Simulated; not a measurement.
The parent structure is Ba in the bcc (W type) structure (space group Im-3m, No. 229; a = 5.024 Å; relaxed with 0.1 eV smearing). Axes: x, y, z lie along the cube axes.

Method: PBE, PAW, 420 eV (no spin-orbit coupling).

Base values:

The shortest interatomic distance is 4.351 Å and the band gap is zero.

Now apply this change: uniaxial strain ε_zz = +2.00 %, all other strain components held at zero, atoms relaxed at fixed cell.

Q: Predict the new stress.

A: The stress (xx, yy, zz, yz, xz, xy; compression positive) amounts to (-0.1, -0.1, -0.2, 0.0, 0.0, 0.0) GPa.

Q: What happens to the shortest interatomic distance?

A: The shortest interatomic distance rises by 0.029 Å, from 4.351 Å to 4.380 Å.

Q: Estimate the effect on the energy relative to the base.

A: The energy goes up by 0.9 meV/atom.

Q: Estimate the effect on the band gap.

A: The band gap remains zero.

No phonon test of stability was made.
